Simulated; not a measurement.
The system is a (111) twin boundary, on a plane of C, in rock-salt WC (not the hexagonal ground-state phase). The boundary is one mirror-built cell; no search for the lowest one was made.

This input was run with an electronic-structure code.

Input:
```yaml
crystal:
  lattice:
    - [3.1009248685, -0.0000000029, 0.0]
    - [-1.5504624317, 2.6854797128, 0.0]
    - [0.0, 0.0, 40.6447908481]
  atoms:
    - { symbol: W, position: [0.3333333333, 0.1666666667, 0.0581148027] }
    - { symbol: C, position: [0.0, 0.5, 0.0244437143] }
    - { symbol: W, position: [1.0, 0.5, 0.1191290715] }
    - { symbol: C, position: [0.6666666667, 0.8333333333, 0.0885932412] }
    - { symbol: W, position: [0.6666666667, 0.8333333333, 0.1813309333] }
    - { symbol: C, position: [0.3333333333, 0.1666666667, 0.1502736263] }
    - { symbol: W, position: [0.3333333333, 0.1666666667, 0.2434061207] }
    - { symbol: C, position: [0.0, 0.5, 0.2123488135] }
    - { symbol: W, position: [1.0, 0.5, 0.305481308] }
    - { symbol: C, position: [0.6666666667, 0.8333333333, 0.2744240008] }
    - { symbol: W, position: [0.6666666667, 0.8333333333, 0.3675564954] }
    - { symbol: C, position: [0.3333333333, 0.1666666667, 0.3364991882] }
    - { symbol: W, position: [0.3333333333, 0.1666666667, 0.4297583572] }
    - { symbol: C, position: [0.0, 0.5, 0.398672943] }
    - { symbol: W, position: [0.0, 0.5, 0.490772626] }
    - { symbol: C, position: [0.6666666667, 0.8333333333, 0.4602941875] }
    - { symbol: C, position: [0.3333333333, 0.1666666667, 0.5244437143] }
    - { symbol: C, position: [0.6666666667, 0.8333333333, 0.5885932412] }
    - { symbol: W, position: [0.0, 0.5, 0.5581148027] }
    - { symbol: C, position: [0.0, 0.5, 0.6502144857] }
    - { symbol: W, position: [0.3333333333, 0.1666666667, 0.6191290715] }
    - { symbol: C, position: [0.3333333333, 0.1666666667, 0.7123882405] }
    - { symbol: W, position: [0.6666666667, 0.8333333333, 0.6813309333] }
    - { symbol: C, position: [0.6666666667, 0.8333333333, 0.7744634278] }
    - { symbol: W, position: [1.0, 0.5, 0.7434061207] }
    - { symbol: C, position: [0.0, 0.5, 0.8365386152] }
    - { symbol: W, position: [0.3333333333, 0.1666666667, 0.805481308] }
    - { symbol: C, position: [0.3333333333, 0.1666666667, 0.8986138024] }
    - { symbol: W, position: [0.6666666667, 0.8333333333, 0.8675564953] }
    - { symbol: C, position: [0.6666666667, 0.8333333333, 0.9602941875] }
    - { symbol: W, position: [1.0, 0.5, 0.9297583572] }
    - { symbol: W, position: [0.3333333333, 0.1666666667, 0.990772626] }
kpoints:
  mp_grid: { grid: [18, 18, 1] }
hamiltonian:
  xc: pbe
  pseudopotentials: { kind: paw }
scf:
  occupations: { method: fermi_dirac, width: 0.05 }
output:
  forces: true
  stress: true
  transmission:
    leads:
      - [6, 8]
      - [24, 26]
    e_range: [-0.2, 0.201]
    de: 0.05
    kmesh: [36, 36]
```

All values below come from PBE (plane waves, PAW).

Question: Predict the printed digest.

Answer: 
```
--- Transmission ---
  basis      : 73 plane waves across, 39 finite elements along
  points     : 127, standing for a mesh of 36 x 36
  energies   : 9 from -0.200000 to 0.200000 eV about the Fermi level, 0.050000 eV apart; the leads are filled to 0.000000 eV, and channels, transmission and decay are at 0.000000 eV
  crystal 0  : W1C1, at the sites [6, 8], period 2.5230 Å, over 13.88 Å; its Hamiltonian steps by up to 13.3 meV
    offset         : up to 0.0000 Å between an atom of the period and one for which it stands
    channels       : 1.728395e0 a spin
    conductance    : none, the energies end too early or step too widely for 300 K: set another output.transmission.e_range or a lower de, or, where they end at an eighth of basis.ecutwfc, a higher one
  crystal 1  : C1W1, at the sites [24, 26], period 2.5230 Å, over 13.88 Å; its Hamiltonian steps by up to 13.3 meV
    offset         : up to 0.0000 Å between an atom of the period and one for which it stands
    channels       : 1.728395e0 a spin
    conductance    : none, the energies end too early or step too widely for 300 K: set another output.transmission.e_range or a lower de, or, where they end at an eighth of basis.ecutwfc, a higher one
  junction   : crystal 0 to crystal 1, 12.31 to 30.32 Å
    transmission   : 1.245311e0 a spin
    conductance    : none, the energies end too early or step too widely for 300 K: set another output.transmission.e_range or a lower de, or, where they end at an eighth of basis.ecutwfc, a higher one
```
